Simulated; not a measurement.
Start of a relaxation of MoSe2 on BP-ML (MoSe2 trigonal-prismatic (1H); BP-ML is planar boron phosphide; with B/P of the lower layer towards Se of the upper; BP-ML a predicted or substrate-bound sheet, here free; layers strained to one cell):

```xyz
5
Lattice="3.2058 0.0000 0.0000 -1.6029 2.7763 0.0000 0.0000 0.0000 24.6900" Properties=species:S:1:pos:R:3 pbc="T T T"
B      0.0000     1.8509     9.0000
P      1.6029     0.9254     9.0000
Se     0.0000     0.0000    12.3500
Mo     0.0000     1.8509    14.0200
Se     0.0000     0.0000    15.6900
```

The numbers are results of PBE (plane waves to 420 eV, PAW), not measurements. No spin–orbit coupling; the runs are not spin-polarised. Its k-point mesh 12×12×1, Fermi–Dirac width 0.01 eV. A dipole correction is on.

Without a dispersion term the force test is met over a range of spacings. Held fixed: the whole cell; free forces relaxed under 0.012 eV/Å.

What does it relax into, and how much energy is released?

The energy falls by 0.063 eV, and the end has space group P3m1, which the start had and the run cannot lower; the largest move of an atom within the cell is 0.538 Å (B1).

```xyz
5
Lattice="3.2058 0.0000 0.0000 -1.6029 2.7763 0.0000 0.0000 0.0000 24.6900" Properties=species:S:1:pos:R:3 pbc="T T T"
B      0.0000     1.8509     8.4621
P      1.6029     0.9254     8.4654
Se     0.0000     0.0000    12.6669
Mo     0.0000     1.8509    14.3775
Se     0.0000     0.0000    16.0881
```
